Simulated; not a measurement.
Functionals compared on a constructed model of the (0001) surface of hcp Ru, a pseudomorphic layer of Cr in the host's stacking (bottom of the slab: a bare face, its two planes held), in the program (plane waves, PAW). The structure was relaxed with PBE; the other rows are single points on it. Cutoff 420 eV.

Set-up: 7 atoms, 13.3 Å thick at the start with caps and adatoms (thin: gaps and levels are the slab's own); mesh 16x16x1; 0.1 eV smearing; dipole correction on; 2 atoms held, the rest relaxed; held to the start's symmetry, so lower structures may exist; spin-polarised, no spin-orbit, no U. The starting moment vanished; the 1x1 cell allows only parallel moments within the Cr layer, so antiferromagnetic order there, which Cr often favours, was not tried. In PBE it is, or lies within 0.01 eV a 1x1 cell of, the lowest of the 2 structures of its composition computed so far; subsurface sites and larger cells were not tried. These notes are the PBE run's.

| functional | work function of the top face (eV) | magnetic moment of the cell (μB) | rough cost of the single point |
|---|---|---|---|
| PBE | 4.65 | 0.00 | – |
| RPBE | … | 0.00 | about 4 core-minutes (a rough figure) |

Problem. Fill in the missing entries.

Solution. 
- RPBE, work function of the top face (eV): 4.49

The program is a quantum-chemistry and plane-wave code.
